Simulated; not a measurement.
A bare Ti wire, set up along [0001] of hcp Ti, 13 atoms a period, relaxed period 2.876 Å, atoms relaxed at each strain. This period is far shorter than c of bulk hcp Ti, so the relaxed wire no longer has the hcp stacking along [0001], and its stiffness is that of another, wider structure.

```json
[
 {"strain": "-0.015", "energy (meV a period)": "+11.6", "axial force (nN)": "-0.79"},
 {"strain": "+0.015", "energy (meV a period)": "+16.9", "axial force (nN)": "+1.26"}
]
```

Method: PBE (plane waves to 420 eV, PAW). Mesh 1×1×14. No spin polarisation, so a magnetic state wasn't tested. It repeats along c; a and b span vacuum. An idealised model. Its symmetry and the number of atoms a period were held while it relaxed, so it need not be a minimum against all distortions. Buckling under compression is shut out by symmetry and the short period. Energies are free energies at a Fermi–Dirac width of 0.05 eV, from the unstrained cell.

Largest distance between nuclei across the axis 9.4 Å.

Problem. Work out the axial stiffness dF/dε in two ways, and what it means for a modulus.

Solution. From the forces: (+1.26 − (-0.79))/0.030 = 68.3 nN. From the energies: (E₊ + E₋)/(ε² c) = 0.0285 eV/(0.015² × 2.876 Å) = 44.04 eV/Å = 70.6 nN. The two agree to within 4 %. A modulus needs an area, which is a convention at this size: a disc as wide as the nuclei (9.4 Å) gives 98 GPa, one 2.5 Å wider 61 GPa.
